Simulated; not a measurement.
(BaZrO3)4/(BaSnO3)1 cubic perovskite (001) superlattice on BaZrO3 (untilted and non-polar, as the cell's symmetry holds it, where a distortion can lie lower), space group P4/mmm.

```xyz
25
Lattice="4.2272 0.0000 0.0000 0.0000 4.2272 0.0000 0.0000 0.0000 21.0217" Properties=species:S:1:pos:R:3 pbc="T T T"
Ba     0.0000     0.0000    -0.0071
O      2.1136     2.1136     0.0055
Zr     2.1136     2.1136     2.1185
O      2.1136     0.0000     2.1256
O      0.0000     2.1136     2.1256
Ba     0.0000     0.0000     4.2192
O      2.1136     2.1136     4.2214
Zr     2.1136     2.1136     6.3370
O      2.1136     0.0000     6.3372
O      0.0000     2.1136     6.3372
Ba     0.0000     0.0000     8.4492
O      2.1136     2.1136     8.4492
Zr     2.1136     2.1136    10.5614
O      2.1136     0.0000    10.5612
O      0.0000     2.1136    10.5612
Ba     0.0000     0.0000    12.6792
O      2.1136     2.1136    12.6771
Zr     2.1136     2.1136    14.7799
O      2.1136     0.0000    14.7729
O      0.0000     2.1136    14.7729
Ba     0.0000     0.0000    16.9055
O      2.1136     2.1136    16.8930
Sn     2.1136     2.1136    18.9600
O      2.1136     0.0000    18.9600
O      0.0000     2.1136    18.9600
```

The numbers are results of PBE (plane waves to 420 eV, PAW), not measurements. Spin–orbit coupling is left out. Its k-point mesh 7×7×2, Fermi–Dirac width 0.01 eV.

List the levels next to the gap at Γ of this cell's own (folded) zone, from the top of the valence band (the table ends after a fixed count of bands, which can cut a degenerate set).


```tsv
band	E − E_v (eV)
v4	-0.322
v3	-0.322
v2	-0.250
v1	-0.250
c1	2.565
c2	3.197
c3	3.277
c4	3.368
```
